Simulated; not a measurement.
Starting geometry of a relaxation of a model of amorphous Si$_{24}$O$_{50}$Zr, as a machine-learned potential (CHGNet) left it. It is a model cell: composition and starting density were chosen by hand, and all elements were melted together.

```xyz
75
Lattice="10.4054 0.0000 0.0000 0.0000 10.4054 0.0000 0.0000 0.0000 10.4054" Properties=species:S:1:pos:R:3 pbc="T T T"
Si     4.7415     3.6232     9.4955
Si     1.2799     7.2476    10.0534
Si    10.1618     0.2865     2.0823
Si     2.3992     6.5188     7.3888
Si     4.0957     4.6503     3.4353
Si     6.7921     2.6459     7.2415
Si     8.1616     5.1682     2.3483
Si     9.4857     3.4363     8.4779
Si     2.1060    10.2119    10.3343
Si     1.3127     9.1400     7.5422
Si     6.4544     0.0226     5.9506
Si     2.7417     7.0932     2.5656
Si     1.8037     2.7891     9.3050
Si     9.1184     8.7217     6.5323
Si     8.9174     6.5338     8.8779
Si     5.1169     9.1099    10.0693
Si     6.1807     6.2160     0.0864
Si     5.1316     2.1044     1.8126
Si     4.1918     8.8337     7.1381
Si     1.6076     5.3552     4.7744
Si     6.7283     4.6550     4.8292
Si    10.0971     3.1564     0.9137
Si     9.1417     6.3134     4.7139
Si     7.1611     0.0016     1.4093
O      1.8732     7.2820     1.1392
O      7.4952     4.1608     3.4595
O      5.2153     5.2348     4.5040
O      3.7510     5.8165     2.3307
O      9.4274     4.4705     1.6008
O     10.3381     9.7857     7.0149
O      8.8629     7.7254     7.7920
O      0.6486     3.0305     8.1552
O      9.1625     2.8997     9.9908
O     10.3806     5.2178     4.9006
O      4.7736     2.5389     0.2896
O      2.1778     6.3353     9.0227
O      1.7932     6.7144     3.8588
O     10.0978     6.9625     9.9759
O      1.2235     3.4126     0.3136
O      6.2917     1.0940     7.1555
O      2.7856     9.7297     7.1561
O      5.1250     9.3230     5.8842
O      7.7992     9.5813     6.2182
O      9.3493     5.0660     8.3137
O      8.7655    10.2586     1.2541
O      1.4303     8.9188     9.2942
O      3.6226     9.6631     0.1243
O      2.1622     5.3291     6.3435
O      7.4115     6.4605     9.4516
O     10.1620     1.9367     1.9500
O      1.2377     7.6133     7.0393
O      6.2103     0.6614     4.5157
O      3.5688     8.4082     2.9747
O      6.3704    10.0837    10.3968
O      5.9009     3.3133     8.4109
O      2.6301     4.2467     4.1072
O      6.5256     3.4294     5.8552
O      4.8040     3.3756     2.7567
O     10.3173    10.1205     3.5377
O      5.0803     9.0693     8.4471
O      5.3482     7.6131     0.2666
O      1.0688    10.1871     1.1315
O      6.5064     9.3101     2.4394
O      5.0701     5.1432     9.9805
O      7.7628     5.7775     5.4654
O      4.1747     0.8964     2.3497
O      9.5137     7.7910     5.2686
O      8.4022     2.7040     7.5216
O      6.6808     1.5386     1.8060
O      3.2156     3.4936     8.8856
O      2.0329     1.1529     9.4392
O      6.9265     5.6779     1.4227
O      8.8020     6.4575     3.1230
O      3.8320     7.2443     7.0651
Zr     4.9049     9.8435     3.4583
```

Calculation: PBE, scalar-relativistic without spin-orbit coupling (plane waves to 420 eV, PAW). Sampling: the zone centre alone; Fermi-Dirac width 0.02 eV; no spin polarisation. The cell may change its volume and shape.

Bonds are counted up to Si-Si 2.60 Å, Si-O 1.98 Å, Si-Zr 2.93 Å, O-O 1.58 Å, O-Zr 2.65 Å, Zr-Zr 3.41 Å. Two cations that share two anions don't count as bonded, nor two that share one unless they lie closer than Si-Si 2.38 Å, Si-Zr 2.85 Å, Zr-Zr 3.32 Å.

Question: What does the relaxation do?

Answer: The energy falls by 26 meV/atom in 34 steps, and the largest force component goes from 2.35 to 0.023 eV/Å. The run converged. The volume changes by -1.4 %, to 1111.0 Å³ (the energy change holds a step of up to some meV/atom where a fresh plane-wave basis is taken at the new cell). Stress components of up to 0.0 GPa stay. Mean coordination at one set of cut-offs (metal atoms count anions alone where O, N, F or Cl are present): Si 4.00 to 4.00, O 2.02 to 2.02, Zr 5.00 to 5.00.

Question: Which 12 atoms move most, and how (Å, apart from the cell's own change and a common shift)?

Answer: 
```
atom     dx     dy     dz
----  -----  -----  -----
O59    1.53   0.37  -0.50
O52   -1.34  -0.16   0.23
O45    0.13  -0.27   1.11
Zr75  -0.95   0.24  -0.31
O35    0.74   0.21   0.01
Si24  -0.02  -0.18   0.73
O43   -0.13   0.31  -0.64
O63   -0.43   0.17   0.55
O54    0.18  -0.25   0.62
O74    0.19   0.09   0.61
O66   -0.12   0.26  -0.55
O42    0.18  -0.17   0.57
```
